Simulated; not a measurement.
# Short convergence ladders for HgTe (Cmcm, 4 atoms in the cell)

```
HgTe
1.0
    2.98354    -3.45653     0.00000
    2.98354     3.45653     0.00000
    0.00000     0.00000     5.78077
Hg Te
2 2
Direct
  0.34305   0.65695   0.75000
  0.65695   0.34305   0.25000
  0.78481   0.21519   0.75000
  0.21519   0.78481   0.25000
```

Base method: LDA (PW92), default PAW files made with PBE (plane waves).

Base settings: basis.ecutwfc = 420 eV; kpoints.mp_grid.grid = 7 7 6; hamiltonian.xc = lda; hamiltonian.pseudopotentials = {kind: paw} (the program's default PAW files); scf.occupations.method = gaussian; scf.occupations.width = 0.1 eV.

Core times come from one kind of shared machine, to one figure; runs under 30 s give none.

**Zone-centre phonons against the cutoff**

In this ladder: phonons.method = dfpt.

The mesh stays at the base's, so the ladder's end is converged at best in this setting alone.

Frequencies are those of the unrelaxed cell, without the LO-TO term of polar crystals.

Only quantities that move along the ladder and can be compared are tabulated.

```csv
basis.ecutwfc,highest zone-centre frequency (cm⁻¹),lowest optical frequency (cm⁻¹),core time / last (rough)
210 eV,65.9,-17.3,0.2
250 eV,118.5,30.9,0.2
295 eV,111.3,33.1,0.4
420 eV,110.0,31.9,0.5
630 eV,109.9,31.9,1
```

Coarsest basis.ecutwfc that holds the highest zone-centre frequency within 1 cm⁻¹ of the last step, with all finer ones: 420 eV; the step before is off by 1.4 cm⁻¹.

Coarsest basis.ecutwfc that holds the lowest optical frequency within 2 cm⁻¹ of the last step, with all finer ones: 250 eV, at about 0.2 of the last step's time; the step before is off by 49 cm⁻¹.

**Zone-centre phonons against the mesh**

In this ladder: phonons.method = dfpt.

Frequencies are those of the unrelaxed cell, without the LO-TO term of polar crystals.

Only quantities that move along the ladder and can be compared are tabulated.

| kpoints.mp_grid.grid | highest zone-centre frequency (cm⁻¹) | lowest optical frequency (cm⁻¹) | core time / last (rough) |
|---|---|---|---|
| 2 2 2 | 119.1 | 26.7 | – |
| 3 3 3 | 108.3 | 32.4 | 0.1 |
| 5 5 4 | 96.5 | 26.2 | 0.3 |
| 9 9 7 | 107.8 | 31.8 | 1 |

Coarsest kpoints.mp_grid.grid that holds the highest zone-centre frequency within 10 cm⁻¹: not settled: the last two steps still differ by 11 cm⁻¹, over half the tolerance, so the ladder does not show it.

Coarsest kpoints.mp_grid.grid that holds the lowest optical frequency within 2 cm⁻¹: not settled: the last two steps still differ by 5.6 cm⁻¹, over half the tolerance, so the ladder does not show it.

**The force threshold of a relaxation**

On HgTe (Cm, 4 atoms in the cell): one atom moved by 0.15 angstrom.

In this ladder: relax = atoms.

The mesh stays at the base's, so the ladder's end is converged at best in this setting alone.

Only quantities that move along the ladder and can be compared are tabulated.

| relax.f_tol | free energy less the last step's (meV/atom) | largest force left (eV/Å) | relaxation steps | core time / last (rough) |
|---|---|---|---|---|
| 0.2 eV/Å | 2.97 | 0.1723 | 2 | 0.4 |
| 0.05 eV/Å | 0.02 | 0.0101 | 4 | 0.7 |
| 0.02 eV/Å | 0.02 | 0.0108 | 5 | 0.8 |
| 0.001 eV/Å | 0.00 | 0.0002 | 6 | 1 |

Coarsest relax.f_tol that holds the free energy within 0.05 meV/atom of the last step, with all finer ones: 0.05 eV/Å; the step before is off by 3.0 meV/atom.

The largest force left is only bounded by the threshold: it need not fall at each step (it is slightly larger at 0.02 than at 0.05 eV/Å) and has no converged value of its own.

Cmcm is a high-pressure phase of HgTe; at ambient conditions the compound has the zinc blende structure. On the base run: the starting cell comes from a database of computed structures (which also holds hypothetical and non-ambient phases and stackings), without a prior relaxation at this level. Its lattice was rescaled by up to half a per cent. In the base run, with a pressure of about -5 GPa the cell is away from its equilibrium volume at this level. The run gives no clean gap (levels at the Fermi energy touch, overlap or are partly filled at this smearing), which alone does not show that the compound is a metal.

Keys are those of the program.
